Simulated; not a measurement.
I4mm Co5Ge7, pressure series

The parent structure is Co₅Ge₇ (space group I4mm, No. 107; a = 7.639 Å, c = 5.804 Å; non-magnetic; a known tetragonal cobalt germanide).

Cell and atoms are relaxed at each pressure.

Method: PBE, scalar-relativistic without spin-orbit coupling.

```tsv
P (GPa)	V (Å³/atom)
-1.99	14.322
-0.99	14.215
0.30	14.084
0.70	14.045
1.50	13.968
3.01	13.830
5.01	13.658
7.50	13.460
10.00	13.278
```

Question: Fit a third-order Birch–Murnaghan equation of state.

Answer: Least squares on P(V) = (3B₀/2)[(V₀/V)^(7/3) − (V₀/V)^(5/3)]·[1 + (3/4)(B₀′ − 4)((V₀/V)^(2/3) − 1)] gives V₀ = 14.11 Å³/atom, B₀ = 141 GPa and B₀′ = 4.9.

Load acts through the strain it causes; cell and atoms are relaxed under it. No phonon test of stability was made. Competing high-pressure phases were not computed. Starting moments died away, wholly or in part, for the base; another magnetic solution may exist. The final runs are not spin-polarised. An odd electron count without spin: Co5Ge7.
